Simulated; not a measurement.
Consider this model of molten Zr24O48. The frame is taken from the liquid, at a set temperature of 3300 K (mean kinetic temperature of the stretch 3439 K), run with the CHGNet potential and a short-range wall. O atoms were pushed apart under 1.9 Å during the dynamics, to hinder bonds among them. The volume is set by the preparation, not predicted. It is a model cell: composition and starting density were chosen by hand, and all elements were melted together. The stretch lasted under a few ps.

```
CELL_PARAMETERS angstrom
      9.78664     0.00000     0.00000
      0.00000     9.78664     0.00000
      0.00000     0.00000     9.78664
ATOMIC_POSITIONS crystal
  Zr 0.35015 0.54965 0.63788
  Zr 0.94785 0.14295 0.12553
  Zr 0.37177 0.96235 0.73358
  Zr 0.48511 0.27371 0.54190
  Zr 0.72122 0.18792 0.78721
  Zr 0.01725 0.08681 0.73729
  Zr 0.40023 0.67480 0.34854
  Zr 0.91613 0.97572 0.40422
  Zr 0.30293 0.23314 0.96867
  Zr 0.75677 0.33246 0.37757
  Zr 0.98079 0.56292 0.40803
  Zr 0.04888 0.39714 0.81733
  Zr 0.88915 0.49992 0.08070
  Zr 0.08563 0.78987 0.03598
  Zr 0.09185 0.76208 0.72465
  Zr 0.70441 0.72393 0.22285
  Zr 0.40262 0.51723 0.00341
  Zr 0.70331 0.56910 0.75218
  Zr 0.60510 0.13456 0.18760
  Zr 0.20686 0.37140 0.28521
  Zr 0.72351 0.87685 0.95472
  Zr 0.24418 0.99274 0.37705
  Zr 0.62730 0.83541 0.60179
  Zr 0.37558 0.88831 0.09561
  O  0.79207 0.43159 0.83873
  O  0.42802 0.08391 0.14550
  O  0.59904 0.68231 0.38678
  O  0.74606 0.13924 0.98946
  O  0.82762 0.33893 0.18216
  O  0.41901 0.89614 0.29527
  O  0.67106 0.78048 0.78379
  O  0.74582 0.00745 0.53803
  O  0.25654 0.55431 0.24206
  O  0.82742 0.55393 0.52619
  O  0.18348 0.84318 0.20351
  O  0.49628 0.63357 0.17314
  O  0.53494 0.92645 0.92972
  O  0.04798 0.09204 0.27730
  O  0.32347 0.41225 0.49513
  O  0.11483 0.53788 0.65664
  O  0.67194 0.93298 0.17160
  O  0.25711 0.42562 0.87548
  O  0.28328 0.19133 0.43306
  O  0.28721 0.00807 0.58105
  O  0.93152 0.27441 0.71571
  O  0.26642 0.68013 0.00785
  O  0.01274 0.62586 0.16338
  O  0.67299 0.24992 0.55414
  O  0.92387 0.80861 0.63833
  O  0.79876 0.14304 0.31107
  O  0.55869 0.31304 0.33669
  O  0.97579 0.29264 0.97193
  O  0.75543 0.65993 0.97092
  O  0.03650 0.38273 0.39659
  O  0.51489 0.24922 0.76747
  O  0.20336 0.20708 0.77845
  O  0.80836 0.52972 0.29095
  O  0.44803 0.73581 0.53628
  O  0.02143 0.56337 0.90099
  O  0.84392 0.80242 0.34670
  O  0.05447 0.04365 0.56079
  O  0.85127 0.02291 0.81056
  O  0.54039 0.45010 0.62451
  O  0.05073 0.88186 0.86246
  O  0.26792 0.00480 0.97180
  O  0.16530 0.74057 0.45215
  O  0.30995 0.74718 0.74326
  O  0.90411 0.91659 0.11536
  O  0.55946 0.01226 0.67246
  O  0.43851 0.34824 0.08435
  O  0.50424 0.57101 0.83498
  O  0.17245 0.25258 0.12820
```

Computed with PBE, scalar-relativistic without spin-orbit coupling (plane waves to 420 eV, PAW). Sampling: the zone centre alone; Fermi-Dirac width 0.1 eV; no spin polarisation.

### Question
What static pressure (without the ions' kinetic part) does the frame have on this sampling and cutoff?

### Answer
5.60 GPa

### Question
Which atoms bear the largest forces, and how large is the r.m.s. force component?

### Answer
Zr15 (9.28 eV/Å along [0.00, -0.72, -0.69]), Zr11 (7.72 eV/Å along [0.07, 0.95, 0.29]), Zr17 (6.11 eV/Å along [-0.06, 0.97, -0.25]), Zr23 (5.99 eV/Å along [0.54, 0.41, -0.74]), Zr3 (5.79 eV/Å along [0.16, -0.26, 0.95]), O59 (5.52 eV/Å along [-0.25, 0.86, 0.44]), Zr20 (4.83 eV/Å along [0.47, -0.49, 0.74]), Zr14 (4.69 eV/Å along [-0.04, -0.58, 0.82]). The r.m.s. component is 1.99 eV/Å.
